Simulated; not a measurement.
BaTe, response to strain

The reference is BaTe in the rock salt structure (space group Fm-3m, No. 225).

```
CELL_PARAMETERS angstrom
      0.00000     3.53221     3.53221
      3.53221     0.00000     3.53221
      3.53221     3.53221     0.00000
ATOMIC_POSITIONS crystal
  Ba 0.00000 0.00000 0.00000
  Te 0.50000 0.50000 0.50000
```

Cartesian axes are those of the cell as printed.

Strains are applied to the cell and any free atomic positions relax; under biaxial strain the out-of-plane vector relaxes too.

Method: PBE, without spin-orbit coupling.

Candidates:
(a) biaxial strain +1.00 %, plane normal [001], relaxed out of plane
(b) biaxial strain −2.00 %, plane normal [001], relaxed out of plane
(c) biaxial strain +1.50 %, plane normal [001], relaxed out of plane

**Question.** Order them by out-of-plane strain, lowest first.

**Answer.** (c) biaxial strain +1.50 %, plane normal [001], relaxed out of plane (-0.43 %), (a) biaxial strain +1.00 %, plane normal [001], relaxed out of plane (-0.28 %), (b) biaxial strain −2.00 %, plane normal [001], relaxed out of plane (+0.58 %)

No phonon test of stability was made.
